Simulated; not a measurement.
The starting structures come from a database of crystals and need not be the phases stable at ambient conditions.

 Where the default PAW files enter, the runs use the earlier of the program's two default sets.

**Evanescent states of NbPO5 (P4/n, not sure to be the ambient phase, 14 atoms a cell, 12.8 Å³ an atom, -7 GPa at this level) along the normal of (100)**

Calculation: PBEsol (plane waves, PAW).

The gap is the functional's own. No spin-orbit coupling. Mid-gap values are interpolated on the energy grid.

Energies count from the valence-band top; κ is the least over a 8×6 mesh across the current.

```csv
E (eV),κ (1/Å),where
0.08,0.204,off Γ
0.24,0.286,off Γ
0.40,0.332,off Γ
0.56,0.360,off Γ
0.72,0.378,off Γ
0.88,[?],off Γ
1.04,[?],off Γ
1.20,[?],off Γ
1.36,[?],off Γ
1.52,[?],off Γ
1.68,[?],off Γ
1.84,[?],off Γ
2.00,[?],off Γ
2.16,[?],off Γ
2.32,[?],off Γ
2.48,0.376,off Γ
2.64,0.347,off Γ
2.80,0.310,off Γ
2.96,0.258,off Γ
3.12,0.173,off Γ
```

Problem. What belongs in the gaps?

Solution. 
- 0.88, κ (1/Å): 0.391
- 1.04, κ (1/Å): 0.400
- 1.20, κ (1/Å): 0.407
- 1.36, κ (1/Å): 0.412
- 1.52, κ (1/Å): 0.415
- 1.68, κ (1/Å): 0.417
- 1.84, κ (1/Å): 0.417
- 2.00, κ (1/Å): 0.417
- 2.16, κ (1/Å): 0.415
- 2.32, κ (1/Å): 0.400
